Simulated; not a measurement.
Take Ce in the fcc (Cu type) structure (space group Fm-3m, No. 225; a = 4.7508 Å; relaxed with 0.1 eV smearing) as the base. Axes: x, y, z lie along the cube axes.

Structures relaxed with PBE (PAW; 420 eV plane waves; spin-orbit coupling left out), earlier PAW set.

Base:

Simulated powder pattern, Cu Kα1, λ = 1.54056 Å (kinematic, ideal powder, no thermal factors, no anomalous dispersion; the 10 strongest lines at most, above 2 %, up to 2θ = 90°):

```json
[
 {"2θ (°)": "32.62", "I/Imax (%)": "100", "hkl": "(111)"},
 {"2θ (°)": "37.84", "I/Imax (%)": "50", "hkl": "(200)"},
 {"2θ (°)": "54.59", "I/Imax (%)": "34", "hkl": "(220)"},
 {"2θ (°)": "65.06", "I/Imax (%)": "40", "hkl": "(311)"},
 {"2θ (°)": "68.34", "I/Imax (%)": "12", "hkl": "(222)"},
 {"2θ (°)": "80.87", "I/Imax (%)": "5.5", "hkl": "(400)"},
 {"2θ (°)": "89.94", "I/Imax (%)": "18", "hkl": "(331)"}
]
```

Modification: compressive biaxial strain of 1.62 % in the plane normal to [111], as in epitaxy on a mismatched substrate; the out-of-plane cell vector and the atoms relax.

After the change:

Simulated powder pattern, Cu Kα1, λ = 1.54056 Å (kinematic, ideal powder, no thermal factors, no anomalous dispersion; the 10 strongest lines at most, above 2 %, up to 2θ = 90°):

```tsv
2θ (°)	d (Å)	I/Imax (%)	hkl
32.57	2.747	35	(111)
33.11	2.704	100	(1 1 -1)
38.26	2.351	67	(200)
54.86	1.672	23	(220)
55.57	1.652	22	(2 0 -2)
65.27	1.428	14	(311)
65.91	1.416	27	(3 1 -1)
66.23	1.410	13	(1 1 -3)
69.47	1.352	11	(2 2 -2)
81.90	1.175	7.5	(400)
```

The indices refer to the base's conventional cell; one index is shown for lines that coincide. The space group is now R-3m (No. 166).

The 4f electrons are in the valence with no U and their state was not checked, so volumes and moments can be off. Stability against distortions was not tested. The final runs are not spin-polarised.
